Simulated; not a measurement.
# A computed series for ZnCu2SnS4: pressure series

The parent structure is ZnCu₂SnS₄ (space group I-4, No. 82; a = 5.4683 Å, c = 10.9350 Å).

Cell and atoms are relaxed at each pressure.

Calculations: unnamed code, PBE, PAW, cutoff 420 eV, scalar-relativistic without spin-orbit coupling.

| change | band gap | density |
|---|---|---|
| base | zero | 4.46 g/cm³ |
| pressure 2.1 GPa | 0.13 eV | 4.59 g/cm³ |
| pressure 4.5 GPa | 0.20 eV | 4.73 g/cm³ |
| pressure 9 GPa | [?] | [?] |
| pressure 15 GPa | 0.49 eV | 5.20 g/cm³ |
| pressure 22.5 GPa | 0.64 eV | 5.47 g/cm³ |

**Question.** What belongs in the blanks?

**Answer.** 
- pressure 9 GPa, band gap: 0.34 eV
- pressure 9 GPa, density: 4.95 g/cm³

Load acts through the strain it causes; cell and atoms are relaxed under it. Stability against distortions was not tested. Competing high-pressure phases were not computed. The final runs are not spin-polarised. Gaps under 0.05 eV, about the width of the smearing, are given as zero. The zero or small gap of ZnCu2SnS4 can change with the level of theory.
